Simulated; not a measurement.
HfO2 (model structure, from the CdI2 type, P-3m1, No. 164) was calculated with PBE+SOC (PAW).

Settings: plane-wave cutoff 520 eV, 12×12×8 k mesh (along the axes of the cell as run), Fermi–Dirac smearing 0.01 eV, PAW data made under PBE.

Cell (relaxed with PBE-D3(BJ)):

```cif
data_HfO2
_chemical_formula_sum 'Hf1 O2'
_space_group_name_H-M_alt 'P 1'
_space_group_IT_number 1
_cell_length_a 3.23955
_cell_length_b 3.23955
_cell_length_c 4.66422
_cell_angle_alpha 90.000
_cell_angle_beta 90.000
_cell_angle_gamma 120.000
loop_
_space_group_symop_operation_xyz
  'x, y, z'
loop_
_atom_site_label
_atom_site_type_symbol
_atom_site_fract_x
_atom_site_fract_y
_atom_site_fract_z
_atom_site_occupancy
Hf1 Hf 0.00000 0.00000 0.00000 1
O1 O 0.33333 0.66667 0.20832 1
O2 O 0.66667 0.33333 0.79168 1
```

Q: Estimate the band gap, smallest direct gap on the k points sampled and direct gap at Γ that the calculation returns.

A: 
- band gap: 4.48 eV (indirect)
- smallest direct gap on the k points sampled: 4.86 eV
- direct gap at Γ: 5.07 eV

Note: the cell keeps the symmetry of its start, so it can be a saddle point; cell and atoms aren't relaxed at this level (largest force 0.02 eV/Å, pressure 2.0 GPa); the spacing of the layers is that of the PBE-D3(BJ) relaxation, which includes dispersion.

Static lattice: no zero-point or thermal effects.

A model structure was made by putting elements into a prototype or built by hand; it is no filed structure, need not be a known phase, and can be a saddle point held by its symmetry.
